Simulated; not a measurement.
By hand: reaction energy

This concerns the reaction energy. Reaction: 2 C (graphite) + 2 KC2 (I4/mmm) → 2 KC3 (I4/mmm). Negative: the products are lower in energy.

KC3 (I4/mmm), 8 atoms in the primitive cell, with the carbon in linear C6 chains, not graphite layers; this is a structure built by hand that this text hasn't matched to a measured one. Conventional cell: a = 5.672 Å, b = 5.672 Å, c = 16.002 Å, α = 90.00°, β = 90.00°, γ = 90.00°.

KC2 (I4/mmm), 6 atoms in the primitive cell, with the carbon in linear C4 chains; this is a structure built by hand that this text hasn't matched to a measured one. Conventional cell: a = b = 5.5850 Å, c = 11.2784 Å, α = β = γ = 90.00°.

Method: PAW, neutral cells at 0 K with nuclei at rest, on structures from PBE+D3(BJ). The program runs with its default PAW set. Other levels take these structures. The lattices are those relaxed with PBE+D3(BJ), so at other levels the solids can be strained.

Total energies of the cells in eV, at zero smearing width. They compare only within one column; the weights balance every element.

| cell | atoms | weight | r2SCAN+D4 |
|---|---|---|---|
| KC3 (I4/mmm) | 8 | +2 | -4590.78783 |
| C (graphite) | 4 | −1 | -1006.96431 |
| KC2 (I4/mmm) | 6 | −2 | -4089.50790 |

r2SCAN+D4: 2 × (-4590.78783) − (-1006.96431) − 2 × (-4089.50790) = 4.404 eV; dividing by 2 gives 2.20 eV.

What follows from the r2SCAN+D4 value: Per mole of the reaction as written, 2.202 eV × 96.485 = 212.5 kJ.
